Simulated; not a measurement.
The reference is InSb in the zinc blende structure (space group F-43m, No. 216; a = 6.4497 Å). Axes: x, y, z lie along the cube axes.

The values are results of LDA, spin-orbit coupling left out, not measurements. At this level the base has no gap, unlike real InSb: the s-like state at Γ falls below the p-like valence top. The Γ entries under strain are therefore a split-off p-like level, not the s-like conduction valley of the real material.

Strains are applied to the cell and any free atomic positions relax.

One change was made to it. Results:

```tsv
quantity	base	after
valley order (the lowest conduction-band minima on the path, energy above the VBM, named in the base's zone)	–	Γ 0.01 eV; L along [1-11] 0.35 eV; L along [11-1] 0.44 eV; a point along [001], about 0.8 Å⁻¹ from Γ 1.08 eV
shortest interatomic distance	2.793 Å	2.789 Å
energy relative to the base (free energy F)	0 meV/atom	+0.4 meV/atom
```

Which of these changes matches the shifts?
A. tensor shear ε_xy = +0.57 %
B. tensor shear ε_xy = +1.14 %
C. tensor shear ε_xy = +1.71 %

A, tensor shear ε_xy = +0.57 %. For comparison, the valley order in the other runs: tensor shear ε_xy = +1.71 % gives Γ 0.01 eV; L along [1-1-1] 0.17 eV; L along [111] 0.45 eV; X along [001] 0.89 eV; tensor shear ε_xy = +1.14 % gives Γ 0.01 eV; L along [1-1-1] 0.26 eV; L along [111] 0.45 eV; a point along [001], about 0.8 Å⁻¹ from Γ 1.00 eV.

Spin-orbit coupling, missing from the scalar runs, can matter with Sb. Whether these cells are dynamically stable was not tested. The final runs are not spin-polarised.
